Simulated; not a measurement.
Input:

```xyz
12
Lattice="4.9927 0.0000 0.0000 0.0000 4.9927 0.0000 0.0000 0.0000 6.9339" Properties=species:S:1:pos:R:3 pbc="T T T"
Si     1.5045     1.5045     3.4670
Si     0.9918     4.0008     5.2004
Si     3.4882     3.4882     0.0000
Si     4.0008     0.9918     1.7335
O      0.5314     1.1913     2.2196
O      1.3050     3.0277     3.9531
O      4.4613     3.8014     5.6866
O      3.6876     1.9650     0.4861
O      3.0277     1.3050     2.9808
O      3.8014     4.4613     1.2473
O      1.9650     3.6876     6.4478
O      1.1913     0.5314     4.7143
```

Space group of this cell: P4_12_12. The cell is taken as given.

Level of theory: r2SCAN (plane waves, PAW).

The current runs along the normal of the first two printed vectors; no spin-orbit coupling. Scaled by the factor s: the length along the current (ions clamped). The meshes follow the cell: 6×6×6 and 6×6 across at s = 0.97, 6×6×6 and 6×6 across at s = 1.00, 6×6×4 and 6×6 across at s = 1.03.

```json
[
 {"s": "0.97", "mean pressure (GPa)": "5.8", "band gap (eV)": "6.46"},
 {"s": "1.00", "mean pressure (GPa)": "0.1", "band gap (eV)": "6.34"},
 {"s": "1.03", "mean pressure (GPa)": "-4.8", "band gap (eV)": "?"}
]
```

Problem. Take the slope of the band gap against ln s from the two given rows, extrapolate to s = 1.03, and say what the run there gives.

Solution. Slope = (6.46 − 6.34) / ln 0.97 = -3.94 eV. The line gives 6.34 + (-3.94) × ln 1.03 = 6.22 eV. The run gives 6.17 eV, slightly under the line. The gaps are read on the k-mesh, which is coarser along the current at s = 1.03, and they are rounded, so this small deviation is no firm sign of curvature.
